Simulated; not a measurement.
Cell and atoms of amorphous alumina (Al40O60):

```
Al2O3
1.0
   10.33537     0.00000     0.00000
    0.00000    10.33537     0.00000
    0.00000     0.00000    10.33537
Al O
40 60
Cartesian
  9.47582   0.08549   0.41301
  9.05302   8.43232   8.38611
  1.72051   1.72575   9.02354
  1.42735   7.14298   7.95117
  9.98139   1.97704   3.32534
  6.14277   5.56714  10.26150
  7.27651   1.76296   8.97377
  5.91792   7.70696   8.64293
  7.07030   4.52583   7.76362
  4.62243   8.00046   3.54474
  9.51798   8.97439   2.83918
  9.40790   7.78723   5.70002
  2.28703   1.49930   4.53507
  1.48521   7.19692   3.99349
  4.91985   2.13883   2.42366
  0.99418  10.14415   6.73422
  0.82540   4.84820   1.99226
  3.51877   9.12485   5.92192
  2.16131   4.65410   6.23053
  9.97984   3.01789   7.71449
  6.37433   9.05540   6.26802
  1.50992   9.44702  10.01898
  4.85749   2.72021   9.98811
  5.26293   6.13993   5.86387
  4.38762  10.24378   8.71389
  7.59904   1.17513   1.70293
  8.95566   5.40706   9.75107
  7.44558   3.88752   1.92556
  2.35709   0.85264   1.52906
  7.53082   6.68266   4.08411
  7.17018   3.86884   4.84058
  4.11124   8.28371   0.87806
 10.05825   4.60904   4.98873
  8.76664   0.86167   6.08380
  0.24955   7.16248   0.63623
  5.71802   0.80855   4.59782
  2.13593   4.30023   9.45425
  3.80305   5.04580   1.70167
  6.89689   8.42117   1.45814
  4.19057   3.47535   4.73912
  5.82147   2.73027   5.00800
  0.11098   8.38150   4.26207
  1.47409   1.43362   2.95209
  9.57973   9.56722   6.60442
  1.01950   6.59554   2.36014
  6.36485   5.94686   8.56409
  8.72605   3.38803   5.28719
  7.68968   9.79737   0.81082
  7.65289   4.93557   0.54318
  2.26747   4.49619   0.97367
  8.41290   1.56999   0.00027
  3.80369   1.78540   1.09320
  5.09929   9.35487   4.76985
  6.30613   3.29427   8.77205
  5.18890   7.57091   6.88065
  0.49106   4.03446   6.52615
  8.04651   7.83338   2.71232
  2.64015   0.14042   8.93629
  8.49083   2.63075   2.46778
  8.76516   4.45162   8.28811
  2.06717   8.53412   7.03748
  8.46992   1.84385   7.59926
  7.63773   7.99935   5.42806
  1.00647   0.90048   0.31083
  0.71177   3.27074   9.19247
  1.52533   7.61993   9.71438
  2.73695   9.44710   1.11845
  5.58420   1.05920   9.36500
  3.96327   4.97222   5.80102
  3.04741   7.97301   4.41371
  3.22061   2.89122   9.09165
  7.20204   4.89935   3.35265
  0.77458   1.39973   7.53954
 10.04632   7.24198   7.34048
  6.21434   7.28059   0.28429
  6.28661   0.98126   2.92084
  6.19623   2.74958   1.21975
  4.72310   4.62744   0.23607
  5.29218   8.85787   2.11412
  7.27069   8.73427   8.04043
  4.30248   3.90597   2.98025
  2.57959   3.03971   5.35326
 10.10017   9.62286   9.22168
  9.06678   7.18338   9.76684
 10.28206   5.33876   0.53483
  4.53336   8.60348   9.46387
  4.74573  10.01963   7.02998
 10.07176   1.20843   4.93102
  1.38068   5.78479   5.04204
  4.02684   1.46373   3.92524
  0.02325   8.81953   1.27256
  3.87080   6.80117   1.92114
  9.10639   6.13801   4.82191
  6.65795   5.03047   6.12482
  5.67005   6.73616   4.22508
  9.28250   0.39146   2.43589
  0.27653   3.85177   3.33343
  2.30663   0.10246   5.55578
  2.19342   5.49557   8.03438
  7.10548   0.34425   5.68177
```

Methods: PBE, scalar-relativistic without spin-orbit coupling; r2SCAN, scalar-relativistic without spin-orbit coupling; HSE06, scalar-relativistic without spin-orbit coupling. Neutral PBE cell, which sets geometry, pressure and energy: sampling: a 2×2×2 Γ-centred mesh; Fermi-Dirac width 0.02 eV; no spin polarisation. Exact exchange is cut at the faces of this 10 Å cell, which leaves hybrid gaps a finite-size error.

A CHGNet melt-quench gave the starting glass, which DFT then relaxed. O atoms were pushed apart under 1.9 Å during the dynamics, to hinder bonds among them. The hot cell started wider than the set density and was brought back towards it in steps. It is the lowest in DFT energy of 2 quenches. It is a model cell: composition and starting density were chosen by hand, and all elements were melted together. No dispersion term was used. The simulated quench is rapid and tends to freeze in more defects than a deposited or slowly cooled glass has. Values belong to this one cell and scatter from quench to quench. The volume was free in the relaxation, at fixed shape.

**Question.** Give the pressure, the energy against reference phases and the spacing of the highest filled and lowest empty levels.

**Answer.** 
- Pressure on a 2×2×2 Γ-centred mesh: 0.00 GPa
- Largest force and stress component on that mesh (the relaxation ran on the zone centre alone): 0.03 eV/Å and 1.0 GPa
- Energy relative to corundum (lowest mix at this level among the phases computed, not always the ambient ones): 0.152 eV/atom
- Level gap on a 2×2×2 Γ-centred mesh (PBE): 3.14 eV
- Level gap at the zone centre (PBE): 3.13 eV
- Level gap at the zone centre (r2SCAN): 3.72 eV
- Level gap at the zone centre (HSE06): 4.78 eV
- Distance between the nearest levels spread over more than a fifth of the atoms or a third of the atoms of their main element (six at least) (PBE, zone centre): 4.12 eV

**Question.** At PBE and the zone centre, how localised are the states just below and above the Fermi level (participation number: the atoms over which a state spreads)?

**Answer.** The highest filled state is spread over 3.0 atoms' worth, largest on O88, with weights by element (charge in smoothed Voronoi cells) O 0.95, Al 0.05. The lowest empty state is spread over 84.1 atoms' worth, largest on Al37, with weights by element (charge in smoothed Voronoi cells) O 0.60, Al 0.40.

At PBE the levels at the filled edge of the gap are localised (band-tail or defect states), and the nearest spread-out levels lie 4.1 eV apart at the zone centre.

Cut-offs for bonds: Al-Al 2.66 Å, Al-O 2.30 Å, O-O 1.58 Å. Two cations that share two anions don't count as bonded, nor two that share one unless they lie closer than Al-Al 2.59 Å.
